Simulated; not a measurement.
(AlN)4/(ZnO)4 wurtzite (10-10) superlattice on AlN +2.0%, space group Pmc2_1.

The geometry comes from a PBE relaxation.

```xyz
32
Lattice="3.1928 0.0000 0.0000 0.0000 5.1185 0.0000 0.0000 0.0000 22.3841" Properties=species:S:1:pos:R:3 pbc="T T T"
Al     0.0000    -0.0342     0.0228
N      0.0000     1.8572     0.0863
Al     1.5964     2.4938     0.8981
N      1.5964     4.4291     0.8512
Al     1.5964    -0.0631     2.6732
N      1.5964     1.8736     2.7104
Al     0.0000     2.4923     3.5733
N      0.0000     4.4326     3.5395
Al     0.0000    -0.0669     5.3500
N      0.0000     1.8734     5.3838
Al     1.5964     2.4962     6.2501
N      1.5964     4.4329     6.2129
Al     1.5964    -0.0655     8.0252
N      1.5964     1.8698     8.0721
Al     0.0000     2.5251     8.9006
N      0.0000     4.4165     8.8370
Zn     0.0000    -0.0476    10.6983
O      0.0000     2.0185    10.6682
Zn     1.5964     2.5926    11.7492
O      1.5964     4.5852    11.8085
Zn     1.5964     0.0309    13.6920
O      1.5964     2.0266    13.6380
Zn     0.0000     2.5960    14.6800
O      0.0000     4.5865    14.7317
Zn     0.0000     0.0367    16.6274
O      0.0000     2.0273    16.5758
Zn     1.5964     2.5901    17.6154
O      1.5964     4.5859    17.6695
Zn     1.5964     0.0334    19.5582
O      1.5964     2.0259    19.4990
Zn     0.0000     2.5117    20.6091
O      0.0000     4.5777    20.6393
```

Computed with HSE06 (plane waves to 420 eV, PAW). No spin–orbit coupling. Its k-point mesh 5×3×1, Fermi–Dirac width 0.01 eV. HSE06 ran on meshes of its own (5×3×1); its edges and gaps are taken over the mesh and over extra points off it, mostly where PBE has its edges.

Task: List the levels next to the gap at (0.000, 0.000, 0.500) of this cell's own (folded) zone, from the top of the valence band (the table ends after a fixed count of bands, which can cut a degenerate set).

Result: 
```csv
band,E − E_v (eV)
v4,-0.269
v3,-0.138
v2,-0.127
v1,0.000
c1,2.609
c2,3.706
c3,5.012
c4,5.589
```
